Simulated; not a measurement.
The parent structure is Mg2FeH6 (space group Fm-3m, No. 225; non-magnetic).

```yaml
crystal:
  lattice:
    - [0.00000, 3.17202, 3.17202]
    - [3.17202, 0.00000, 3.17202]
    - [3.17202, 3.17202, 0.00000]
  atoms:
    - { symbol: Mg, position: [0.25000, 0.25000, 0.25000] }
    - { symbol: Mg, position: [0.75000, 0.75000, 0.75000] }
    - { symbol: Fe, position: [0.00000, 0.00000, 0.00000] }
    - { symbol: H, position: [0.75561, 0.24439, 0.75561] }
    - { symbol: H, position: [0.24439, 0.75561, 0.24439] }
    - { symbol: H, position: [0.75561, 0.24439, 0.24439] }
    - { symbol: H, position: [0.24439, 0.75561, 0.75561] }
    - { symbol: H, position: [0.75561, 0.75561, 0.24439] }
    - { symbol: H, position: [0.24439, 0.24439, 0.75561] }
```

Cartesian axes are those of the cell as printed.

Method: PBEsol (PAW, without spin-orbit coupling).

One change was made to it. Results:

```
quantity      base      after
--------  --------  ---------
pressure  0.01 GPa  -0.76 GPa
band gap   1.80 eV    1.79 eV
```

### Question
Which of these changes matches the shifts?
(A) isotropic strain −5.39 %
(B) isotropic strain +0.31 %
(C) biaxial strain +4.61 %, plane normal [110]

### Answer
B, isotropic strain +0.31 %. For comparison, the band gap in the other runs: biaxial strain +4.61 %, plane normal [110] gives 1.67 eV; isotropic strain −5.39 % gives 1.92 eV.

A biaxial case was relaxed in a doubled cell and then solved in the primitive one. No symmetry-breaking start was tried, so stability is untested. No other phases were tried; the real material may already have changed phase under such loads. Seeded moments were not kept for the base. The final runs are not spin-polarised.
